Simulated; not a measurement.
Functionals compared on the (001) surface of beta Mo2N in its 1x1 cell (cut with top plane 2 Mo + N, bottom plane 2 Mo + N), each plane rumpled in the ideal cut (one Mo 0.09 Å above the N, the other as far below), in the program (plane waves, PAW). The structure was relaxed with PBE; the other rows are single points on it, each with its references at the same level. Cutoff 420 eV (500 eV for r2SCAN).

Slab: 18 atoms, Mo12N6, 10.2 Å thick at the start (thin: gaps and levels are the slab's own); k 9x9x1, smearing 0.1 eV, dipole-corrected; all atoms relaxed; held to the start's symmetry, so lower structures may exist; no spin, no spin-orbit, no U. These notes are the PBE run's.

| functional | surface energy (J/m²) | work function of the top face (eV) | rough cost of the single point |
|---|---|---|---|
| PBE | 1.62 | 3.78 | – |
| LDA | 2.29 | 4.16 | very roughly 4 core-minutes |
| PBEsol | 2.06 | 3.89 | roughly 4 core-minutes |
| RPBE | 1.34 | 3.59 | about 3 core-minutes (a rough figure) |
| r2SCAN | 1.83 | 3.67 | roughly 6 core-minutes |

The program is a first-principles code.
